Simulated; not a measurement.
## How far to go with shifted k-point meshes: SnSe (Pm, 8 atoms in the cell)

```
CELL_PARAMETERS angstrom
     11.62947     0.00000     0.00000
      0.00000     4.11387     0.00000
      0.00000     0.00000     4.68681
ATOMIC_POSITIONS crystal
  Sn 0.61879 0.75000 0.38722
  Sn 0.38121 0.25000 0.62345
  Sn 0.88121 0.25000 0.87655
  Sn 0.11879 0.75000 0.12345
  Se 0.14855 0.25000 0.50918
  Se 0.85145 0.75000 0.49082
  Se 0.35145 0.75000 0.00918
  Se 0.64855 0.25000 0.99082
```

Level of theory: PBE, PAW files (plane waves).

Base settings: basis.ecutwfc = 30.9 Ry; kpoints.mp_grid.grid = 1 4 3; hamiltonian.xc = pbe; hamiltonian.pseudopotentials = {kind: paw} (the program's default PAW files); scf.occupations.method = fixed.

In this ladder: kpoints.mp_grid.shift = 0.5 0.5 0.5.

Shifted meshes do not hold Γ, so a gap read on them misses any band edge there.

Only quantities that move along the ladder and can be compared are tabulated.

The count of work is k-points × plane waves × bands × iterations; it is no time. Core times come from one kind of shared machine, to one figure; runs under 30 s give none.

The starting cell comes from a database of computed structures (which also holds hypothetical and non-ambient phases and stackings), without a prior relaxation at this level. Its lattice was rescaled by up to half a per cent. One atom was moved a little off its site on purpose. The program's pressure includes its estimate of the finite-basis (Pulay) stress.

| kpoints.mp_grid.grid | free energy less the last step's (meV/atom) | pressure (GPa) | largest difference of a force vector from the last step's (eV/Å) | gap on the mesh (eV) | count of work / last | core time / last (rough) |
|---|---|---|---|---|---|---|
| 1 2 1 | -673.60 | -5.03 | 0.893 | 3.501 | 0.0033 | – |
| 1 2 2 | -36.65 | 1.02 | 0.295 | 2.461 | 0.0033 | – |
| 1 3 2 | -36.53 | 1.22 | 0.199 | 2.356 | 0.0060 | – |
| 1 3 3 | -47.26 | 0.99 | 0.223 | 2.178 | 0.013 | – |
| 2 4 3 | 0.06 | 1.38 | 0.050 | 1.629 | 0.020 | – |
| 2 4 4 | -2.56 | 1.33 | 0.036 | 1.524 | 0.026 | – |
| 2 5 4 | -2.16 | 1.33 | 0.025 | 1.484 | 0.040 | – |
| 2 5 5 | -1.70 | 1.35 | 0.020 | 1.452 | 0.050 | – |
| 2 6 5 | -2.37 | 1.34 | 0.017 | 1.379 | 0.045 | – |
| 3 6 6 | 0.23 | 1.38 | 0.005 | 1.193 | 0.089 | – |
| 3 7 6 | -0.19 | 1.37 | 0.003 | 1.155 | 0.12 | 0.1 |
| 3 8 7 | -0.26 | 1.37 | 0.002 | 1.068 | 0.13 | 0.1 |
| 3 9 8 | -0.33 | 1.37 | 0.003 | 1.030 | 0.18 | 0.2 |
| 4 9 8 | -0.01 | 1.37 | 0.000 | 0.968 | 0.26 | 0.2 |
| 4 10 9 | -0.05 | 1.37 | 0.001 | 0.964 | 0.30 | 0.3 |
| 4 12 10 | -0.05 | 1.37 | 0.001 | 0.909 | 0.36 | 0.3 |
| 5 13 11 | -0.01 | 1.37 | 0.000 | 0.836 | 0.58 | 0.6 |
| 5 14 13 | -0.01 | 1.37 | 0.000 | 0.839 | 0.69 | 0.6 |
| 6 16 14 | 0.00 | 1.37 | 0.000 | 0.791 | 1.0 | 1 |

Coarsest kpoints.mp_grid.grid that holds the forces within 0.01 eV/Å of the last step, with all finer ones: 3 6 6, at 0.089 of the last step's count of work; the step before is off by 0.017 eV/Å.

Coarsest kpoints.mp_grid.grid that holds the pressure within 1 GPa of the last step, with all finer ones: 1 2 2, at 0.0033 of the last step's count of work; the step before is off by 6.4 GPa.

Two neighbours can agree and both be off: 1 2 2 and 1 3 2 differ by 0.13 meV/atom in the free energy, yet lie about 37 meV/atom from the last step.

Left out of this page: 1 run of the series stopped by limits of time or memory.

Keys are those of the program.
